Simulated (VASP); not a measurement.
MgF2: energy against strain

MgF2 (rutile, P4_2/mnm, 10.889 Å³/atom and stress up to 0.12 GPa in the relaxed cell, c along z) under a strain ε along c (axis z), the other axes held. PBEsol in VASP (plane waves, PAW), 600 eV, 8×8×10 Γ-centred mesh, Gaussian smearing 0.05 eV; ions are relaxed, or left where forces stay under 0.02 eV/Å, within the symmetry of each cell.

Here s stands for strain and y for E less E0.

| strain (%) | E less E0 (meV/atom) |
|---|---|
| -3.00 | ? |
| -1.50 | 2.05 |
| -1.00 | 1.00 |
| 0.00 | 0.00 |
| 0.50 | 0.02 |
| 1.00 | 0.36 |
| 1.50 | 1.03 |

Q: Using a parabola, estimate the missing y at s = -3.00 from the other rows, showing the fit.

A: Least squares gives y = 0.004 - 0.3329·s + 0.6818·s². Residuals (row less fit): 0.013, -0.019, -0.004, 0.012, 0.007, -0.009; standard error 0.016 (degrees of freedom: 3). Twice the quadratic coefficient over the volume, 2 × 0.6818 meV × 10⁴ × 0.1602 / 10.889 Å³, is the elastic constant C33 = 201 ± 2 GPa (± standard error of the fit, which holds the terms cut off). At the withheld row, y = 0.004 - 0.3329 × (-3.0) + 0.6818 × (-3.0)² = 7.139 meV/atom. The calculation gives 7.45 meV/atom, 0.311 meV/atom above the prediction (4.2 % of the range of y in the table). The row lies outside the fitted rows, so this is an extrapolation. The linear term, which causes most of the table's asymmetry between compression and tension, is numerical and no property of MgF2: the small residual stress of the unstrained cell is tensile and would give the opposite sign. The likely cause is the plane-wave basis changing with the cell at a fixed cutoff (Pulay stress). From the scatter of the fitted rows alone, a prediction at this place has a standard error of 0.064 meV/atom, so the miss is 4.9 times that.

A polynomial of degree 3 through the 11 other runs of the series gives 7.45 there, so most of the miss is curvature that the fit leaves out. Rows are the converged runs of the series near zero and its far end, less any whose ions stayed unrelaxed beside relaxed ones; series whose fitted rows scatter by over a few per cent of the range, as at a crossing or softening among them, aren't shown in this form. Most that stay on the fit to the last digits aren't either.
